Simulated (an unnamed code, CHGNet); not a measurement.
# InAs (zinc blende), {100} plane, cut in the gap of 1.55 Å between As and In layers, slip along 1/2<110> (one of the two unlike <110> directions of this polar plane)

One fault in a tilted periodic cell of 12 layers (18.560 Å high, held); atoms relax along the normal alone, which with the held height raises the peaks somewhat. Slip vector 4.375 Å long. Levels: PBE (unnamed code, plane waves, PAW) and the machine-learned potential CHGNet 0.3.0.

No spin-orbit coupling.

```tsv
fraction of slip	CHGNet γ (mJ/m²)	PBE γ (mJ/m²)
0.000	0	0
0.083	10	___
0.167	43	207
0.250	114	468
0.333	229	823
0.417	350	___
0.500	407	1340
0.583	350	___
0.667	229	824
0.750	114	468
0.833	43	207
0.917	10	___
```

Problem. Some entries are withheld; supply them.

Solution. 
- 0.083, PBE γ (mJ/m²): 51
- 0.417, PBE γ (mJ/m²): 1190
- 0.583, PBE γ (mJ/m²): 1190
- 0.917, PBE γ (mJ/m²): 51

At the PBE peak CHGNet gives 30 % of the PBE energy.
